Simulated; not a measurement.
Start from Cs2AgBiBr6 (space group Fm-3m, No. 225; a = 11.344 Å). Axes: x, y, z lie along the cube axes.

Structures relaxed with r2SCAN (PAW, no spin-orbit coupling), earlier PAW set.

Base:

Simulated powder pattern, Cu Kα1, λ = 1.54056 Å (kinematic, ideal powder, no thermal factors, no anomalous dispersion; the 10 strongest lines at most, above 2 %, up to 2θ = 90°):

```tsv
2θ (°)	I/Imax (%)	hkl
15.61	23	(200)
22.15	71	(220)
27.21	33	(222)
31.52	100	(400)
38.86	34	(422)
45.18	73	(440)
56.13	25	(444)
61.08	18	(642)
74.79	33	(840)
83.41	25	(844)
```

The change: strain tensor (xx, yy, zz, yz, xz, xy) = (+1.71, +0.72, −1.30, −0.90, −0.90, +0.93) %, atoms relaxed at fixed cell.

After the change:

Simulated powder pattern, Cu Kα1, λ = 1.54056 Å (kinematic, ideal powder, no thermal factors, no anomalous dispersion; the 10 strongest lines at most, above 2 %, up to 2θ = 90°):

```csv
2θ (°),d (Å),I/Imax (%),hkl
21.68,4.095,36,(220)
27.28,3.266,70,(2 -2 2)
30.98,2.884,100,(400)
31.30,2.856,97,(040)
31.95,2.798,92,(004)
44.19,2.048,37,(440)
44.69,2.026,36,(4 0 -4)
44.91,2.017,35,(0 4 -4)
45.04,2.011,35,(4 -4 0)
56.29,1.633,54,(4 -4 4)
```

The indices refer to the base's conventional cell; one index is shown for lines that coincide. The space group is now P-1 (No. 2).

Whether these cells are dynamically stable was not tested.
